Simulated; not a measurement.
## BeSe: response to strain

Consider BeSe in the zinc blende structure (space group F-43m, No. 216).

```yaml
crystal:
  lattice:
    - [0.00000, 2.58889, 2.58889]
    - [2.58889, 0.00000, 2.58889]
    - [2.58889, 2.58889, 0.00000]
  atoms:
    - { symbol: Se, position: [0.75000, 0.75000, 0.75000] }
    - { symbol: Be, position: [0.00000, 0.00000, 0.00000] }
```

Cartesian axes are those of the cell as printed.

Strains are applied to the cell and any free atomic positions relax; under biaxial strain the out-of-plane vector relaxes too; under stress the whole cell relaxes.

All numbers come from DFT with PBE, PAW potentials and a 420 eV plane-wave cutoff, no SOC.

Notes on the quantities. energy relative to the base: free energy F.

| variant | electron mass | energy relative to the base | shortest interatomic distance | gap character |
|---|---|---|---|---|
| base | 0.90 mₑ along k, 0.27 mₑ across (at X) | 0 meV/atom | 2.242 Å | indirect, Γ → X |
| biaxial strain −2.97 %, plane normal [001], relaxed out of plane | 0.84 mₑ along k, 0.27 mₑ across (at X) | +14 meV/atom | 2.215 Å | indirect, Γ → X |
| biaxial strain −1.60 %, plane normal [001], relaxed out of plane | 0.87 mₑ along k, 0.27 mₑ across (at X) | +4.0 meV/atom | 2.227 Å | indirect, Γ → X |
| biaxial strain −1.21 %, plane normal [001], relaxed out of plane | 0.87 mₑ along k, 0.27 mₑ across (at X) | +2.3 meV/atom | 2.231 Å | indirect, Γ → X |
| biaxial strain +0.66 %, plane normal [111], relaxed out of plane | – | +0.8 meV/atom | 2.242 Å | indirect, Γ → F |
| biaxial strain +3.68 %, plane normal [111], relaxed out of plane | – | +24 meV/atom | 2.238 Å | indirect, Γ → F |
| isotropic strain +4.52 % | 0.99 mₑ along k, 0.29 mₑ across (at X) | +66 meV/atom | 2.343 Å | indirect, Γ → X |
| uniaxial strain ε_yy = +4.02 % | 0.90 mₑ along k, 0.28 mₑ across (at X) | +11 meV/atom | 2.272 Å | indirect, Γ → X |
| uniaxial stress, 5 GPa tension along z | 0.86 mₑ along k, 0.28 mₑ across (at X) | +13 meV/atom | 2.261 Å | indirect, Γ → X |
| uniaxial stress, 3 GPa compression along x | 0.84 mₑ along k, 0.28 mₑ across (at X) | +5.2 meV/atom | 2.233 Å | indirect, Γ → M |

Effective masses come from finite differences of ±0.01 Å⁻¹. Along k means along the line from Γ to the band edge. Beyond what the load breaks, stability against distortions was not tested. k-point labels follow each cell's own Brillouin zone.
